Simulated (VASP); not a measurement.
## CaO: energy against the displacement of an atom

CaO (rock salt, Fm-3m, 13.618 Å³/atom and stress up to 0.09 GPa in the relaxed cell, cube axes along x, y and z) under a displacement u of the O atom at (2.388, 2.388, 2.388) Å, one of 2 in the cell, and of all its periodic images, along (0, 0, 1). PBEsol in VASP (plane waves, PAW), 600 eV, 12×12×12 Γ-centred mesh, Gaussian smearing 0.05 eV; the cell and the other atoms are held.

Here q stands for square of the displacement and y for E less E0.

```
square of the displacement (Å²)  E less E0 (meV/cell)
-------------------------------  --------------------
0.0000                                            0.0
0.0004                                            0.6
0.0016                                            2.6
0.0049                                            8.0
0.0324                                              ?
```

Using a straight line, estimate the missing y at q = 0.0324 from the other rows, showing the fit.

Means: q 0.0017250, y 2.80. About the means, the sum of products is 0.024280 and the sum of squares of q is 1.4827e-5; the slope is their ratio. Least squares gives y = -0.02 + 1637·q. Residuals (row less fit): 0.02, -0.03, 0.00, 0.00; standard error 0.03 (degrees of freedom: 2). By symmetry the energy is the same for u and −u. Twice the slope, 3.27 eV/Å², estimates the force constant of this zone-centre displacement; it comes out slightly high, because the fitted rows are rounded and already hold some anharmonic stiffening. At the withheld row, y = -0.02 + 1637 × 0.0324 = 53.02 meV/cell. The calculation gives 57.7 meV/cell, 4.68 meV/cell above the prediction (8.1 % of the range of y in the table). The row lies outside the fitted rows, so this is an extrapolation. The scatter of the fitted rows lies at the last printed digit.

A polynomial of degree 2 through the 6 other runs of the series gives 57.7 there, so most of the miss is curvature that the fit leaves out. Rows are the converged runs of the series near zero and its far end, less any whose ions stayed unrelaxed beside relaxed ones; series whose fitted rows scatter by over a few per cent of the range, as at a crossing or softening among them, aren't shown in this form. Most that stay on the fit to the last digits aren't either.
